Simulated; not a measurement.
# Ti, response to strain

Consider Ti in the hcp (Mg type) structure (space group P6_3/mmc, No. 194; a = 2.940 Å, c = 4.654 Å; relaxed with 0.1 eV smearing).

Strains are applied to the cell and any free atomic positions relax.

The values are results of Kohn–Sham DFT with the PBE functional, run with PAW and 420 eV plane waves, no SOC, not measurements.

Candidates:
(a) isotropic strain +1.50 %
(b) isotropic strain +2.50 %
(c) isotropic strain +1.00 %
(d) isotropic strain −3.00 %

Notes on the quantities. energy relative to the base: free energy F.

Task: Order them by energy relative to the base, lowest first.

Result: (c) isotropic strain +1.00 % (+5.3 meV/atom), (a) isotropic strain +1.50 % (+12 meV/atom), (b) isotropic strain +2.50 % (+32 meV/atom), (d) isotropic strain −3.00 % (+53 meV/atom)

No phonon test of stability was made. All final runs are without spin polarisation.
